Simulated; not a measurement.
For BeS (model structure, started from the GeS type, Pnma, No. 62, 8 atoms in the cell), LDA (PAW) gives:

| Quantity | Result |
|---|---|
| bulk modulus | 41.0 GPa |
| cohesive energy | 5.07 eV/atom |
| band gap | 3.45 eV |

Question: What does PBE (plane waves, PAW) give for the same quantities?

Answer: 
- bulk modulus: 1.67 GPa (drops by 96 %)
- cohesive energy: 4.27 eV/atom (drops by 0.80 eV/atom)
- band gap: 4.33 eV (rises by 0.88 eV)

Changes are worked out from the printed values.

Unless a cell is named, each level is at its own relaxed cell (LDA 14.78, PBE 22.31 Å³/atom). These are in effect two structures: under PBE, which lacks long-range dispersion, the layers move apart along a (8.99 Å, against 5.81 Å under LDA), while b and c change little. PBE's small bulk modulus thus reflects the weak binding between layers, and the changes in the table's quantities include this change of structure, not the functional's effect at a fixed cell alone.

Density-functional gaps are differences of (generalised) Kohn–Sham levels.

Caveats: the bulk modulus is −V dP/dV from two relaxed cells at ±2 % in volume (LDA, PBE). The program's density-functional and Hartree–Fock values are scalar-relativistic unless marked +SOC, with PAW data made under PBE.

A model structure was made by putting elements into a prototype or built by hand; it is no filed structure, need not be a known phase, and can be a saddle point held by its symmetry.
